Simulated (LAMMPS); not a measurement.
Mo (bcc) at 1740 K and zero pressure, started from the crystal, with several potentials, in cells of their own sizes.

The levels:
- MEAM MoCoNiVFeAlCr_2nn.meam: classical MD, pair style meam, file MoCoNiVFeAlCr_2nn.meam (LAMMPS); Wang, J., Kwon, H., Kim, H.S. et al. A neural network model for high entropy alloy design. npj Comput Mater 9, 60 (2023).
- MEAM library.meam-Mo: classical MD, pair style meam, file library.meam (library.meam-Mo) (LAMMPS); Baskes, Phys Rev B, 46, 2727-2742 (1992)
- SNAP Mo_Chen_PRM2017.snap: MD with a machine-learned potential, pair style snap, file Mo_Chen_PRM2017.snap (LAMMPS)
- SNAP Mo_Zuo_JPCA2020.quadratic.snap: MD with a machine-learned potential, pair style snap, file Mo_Zuo_JPCA2020.quadratic.snap (LAMMPS); Y. Zuo, C. Chen, X, Li, Z. Deng, Y. Chen, J. Behler, G. Csányi, A. V. Shapeev, A. P. Thompson, M. A. Wood, S. P. Ong, "Performance and Cost Assessment of Machine Learning Interatomic Potentials" J. Phys. Chem. A 124, 4, 731-745 (2020)
- SNAP Mo_Zuo_JPCA2020.snap: MD with a machine-learned potential, pair style snap, file Mo_Zuo_JPCA2020.snap (LAMMPS); Y. Zuo, C. Chen, X, Li, Z. Deng, Y. Chen, J. Behler, G. Csányi, A. V. Shapeev, A. P. Thompson, M. A. Wood, S. P. Ong, "Performance and Cost Assessment of Machine Learning Interatomic Potentials" J. Phys. Chem. A 124, 4, 731-745 (2020)

```tsv
potential	state	volume	first peak of g(r)	coordination number	mean phonon frequency	rough cost (ms per atom and simulated ps)
MEAM MoCoNiVFeAlCr_2nn.meam	crystal; no diffusion seen in 30 ps	16.166 ± 0.001 Å³/atom	2.74 Å, height 4.0	14.0 (counted to 3.86 Å)	6.4 THz	10 to 30
MEAM library.meam-Mo	crystal; no diffusion seen in 30 ps	16.388 ± 0.001 Å³/atom	2.72 Å, height 3.2	14.0 (counted to 3.86 Å)	5.6 THz	3 to 10
SNAP Mo_Chen_PRM2017.snap	crystal; no diffusion seen in 9.0 ps	16.451 ± 0.004 Å³/atom	2.77 Å, height 3.5	14.0 (counted to 3.86 Å)	5.1 THz	30 to 100
SNAP Mo_Zuo_JPCA2020.quadratic.snap	crystal; no diffusion seen in 9.0 ps	16.630 ± 0.004 Å³/atom	2.76 Å, height 3.2	14.0 (counted to 3.86 Å)	-	30 to 100
SNAP Mo_Zuo_JPCA2020.snap	crystal; no diffusion seen in 9.0 ps	16.301 ± 0.003 Å³/atom	2.75 Å, height 3.5	14.0 (counted to 3.82 Å)	5.3 THz	100 to 300
```

Costs are rough: whole-run CPU time with set-up and analysis, from shared machines, in bands a factor of about three wide.

Caution: a run this short can hold a crystal over, or a liquid under, the potential's own melting point, which these runs don't give.

Caution: the potential MEAM library.meam-Mo is a first-neighbour MEAM set with a 4 Å cutoff, used here without a parameter file and away from the static properties it was fitted to.

States go by the mean squared displacement: a species diffuses where it passes 1.5 Å², still rises and gives D over 1e-6 cm²/s; a crystal has left its structure where atoms lie 0.35 Å off their sites on average or a cubic box changes its shape by 3 %, or the axial ratios of another lie 8 % off the starting cell's, which the potential's own relaxation can also do.

Uncertainties are statistical and leave out the potential's own error.
